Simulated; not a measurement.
The reference is V₂Ga₅ (space group P4/mbm, No. 127).

```
V2Ga5
1.0
    8.85387     0.00000     0.00000
    0.00000     8.85387     0.00000
    0.00000     0.00000     2.64440
V Ga
4 10
Direct
  0.67947   0.17947   0.50000
  0.32053   0.82053   0.50000
  0.82053   0.67947   0.50000
  0.17947   0.32053   0.50000
  0.56141   0.70630   0.00000
  0.43859   0.29370   0.00000
  0.29370   0.56141   0.00000
  0.70630   0.43859   0.00000
  0.06141   0.79370   0.00000
  0.93859   0.20630   0.00000
  0.79370   0.93859   0.00000
  0.20630   0.06141   0.00000
  0.50000   0.00000   0.00000
  0.00000   0.50000   0.00000
```

Cartesian axes are those of the cell as printed.

The values are results of an electronic-structure code, PBEsol, PAW, cutoff 420 eV, spin-orbit coupling left out, not measurements.

Strains are applied to the cell and any free atomic positions relax; under biaxial strain the out-of-plane vector relaxes too.

One change was made to it. Results:

```tsv
quantity	base	after
pressure (mean of the normal stresses, compression positive)	0.0 GPa	5.6 GPa
band gap	zero	zero
```

Problem. What was done to the base?
A. biaxial strain +1.47 %, plane normal [001], relaxed out of plane
B. uniaxial strain ε_yy = −1.41 %
C. biaxial strain +0.38 %, plane normal [001], relaxed out of plane
D. isotropic strain −1.31 %

Solution. D, isotropic strain −1.31 %. For comparison, the pressure in the other runs: uniaxial strain ε_yy = −1.41 % gives 1.8 GPa; biaxial strain +0.38 %, plane normal [001], relaxed out of plane gives -0.7 GPa; biaxial strain +1.47 %, plane normal [001], relaxed out of plane gives -2.5 GPa.

Without a gap, meshes like the base's 5×5×14 leave anisotropic stresses uncertain by several tenths of a GPa, and small strain energies with them. Stability against distortions was not tested. Seeded moments were not kept for the base. The final runs are not spin-polarised.
